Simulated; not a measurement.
System: MgSe (P6₃mc, No. 186, 4 atoms in the cell; start mp-1018040; a measured phase of this formula has another space group). Method: r²SCAN0 (PAW).

Run with plane-wave cutoff 520 eV, 9×9×4 k mesh (along the axes of the cell as run), Fermi–Dirac smearing 0.01 eV, scalar-relativistic PAW data made under PBE.

Cell (relaxed with PBEsol):

```xyz
4
Lattice="4.2193 0.0000 0.0000 -2.1097 3.6541 0.0000 0.0000 0.0000 6.7846" Properties=species:S:1:pos:R:3 pbc="T T T"
Mg     2.1097     1.2180     3.3764
Mg     0.0000     2.4360     6.7687
Se     2.1097     1.2180     5.9524
Se     0.0000     2.4360     2.5601
```

### Question
Predict the band gap.

### Answer

- band gap = 4.69 eV (on the SCF k mesh)

Spin–orbit coupling is not included.

The computed numbers hold no vibrational or temperature effects.

The result took roughly 4 core-minutes.

A start named mp-… is a Materials Project structure, which need not be a measured phase.

The program is a quantum-chemistry and plane-wave code.
